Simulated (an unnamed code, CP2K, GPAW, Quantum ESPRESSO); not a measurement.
**Code comparison for a (001) slab of Ca (cut from a parent of space group no. 225; 4 atoms in the cell)**

Self-consistent single point.

```
CELL_PARAMETERS angstrom
      3.90082     0.00000     0.00000
     -3.90082     3.90082     0.00000
      0.00000     0.00000    22.36530
ATOMIC_POSITIONS crystal
  Ca 0.00000 0.00000 0.43766
  Ca 0.00000 0.50000 0.31299
  Ca 0.00000 0.00000 0.68702
  Ca 0.00000 0.50000 0.56234
```

All programs got the same cell, k-point mesh and kind of occupations (in the unnamed code's words: kpoints.mp_grid.grid = 9 9 1; scf.occupations.method = fermi_dirac; scf.occupations.width = 0.1 eV); potentials, basis and cutoffs are each program's usual ones.

| code | model | largest force (eV/Å) | k-points | cutoff |
|---|---|---|---|---|
| GPAW | PBE, GPAW PAW datasets PBE (gpaw-data 1.0.1) | 0.086 | 25 | 600 eV |
| Quantum ESPRESSO | PBE, PseudoDojo standard norm-conserving (PBE) pseudopotentials | 0.095 | 15 | 70 Ry |
| CP2K | PBE, GPW, DZVP-MOLOPT-SR-GTH basis, GTH-PBE potentials (GTH_POTENTIALS) | 0.075 | 41 | grid 500 Ry |
| unnamed code | PBE, default PAW files | 0.094 | 15 | default |

Size of the force on each atom (eV/Å): Sizes of forces hide their directions.

| code | Ca1 | Ca2 | Ca3 | Ca4 |
|---|---|---|---|---|
| GPAW | 0.083 | 0.086 | 0.086 | 0.083 |
| Quantum ESPRESSO | 0.084 | 0.095 | 0.095 | 0.084 |
| CP2K | 0.075 | 0.003 | 0.003 | 0.075 |
| unnamed code | 0.083 | 0.094 | 0.094 | 0.083 |

The spread over the programs that give each value: largest force within 0.020 eV/Å.

The starting cell comes from a database of computed structures (which also holds hypothetical and non-ambient phases and stackings), without a prior relaxation at this level. The slab is cut from that crystal, and its faces are unrelaxed. Its lattice was rescaled in the plane by a random factor within 2.5 % of one.

Task: Why do the programs differ, and what cannot be compared?

Result: Differences of this kind can come from the potentials, where these differ, and from what each basis and cutoff leave unconverged. The zero of total energies and Fermi levels follows the potentials and each program's conventions, so they are not compared here. CP2K uses small atom-centred bases, whose incompleteness enters pressures, forces and empty levels differently from a plane-wave cutoff. The programs reduce the same mesh by symmetry to different extents, which changes the work and not the result. In the force vectors, CP2K (by 0.097) lies more than 0.08 eV/Å from the median of the plane-wave programs.

Left out of this page: ABINIT, FLEUR and SIESTA (failed or unconverged).

The unnamed code is a program for electronic structure.

Keys are those of the unnamed code.
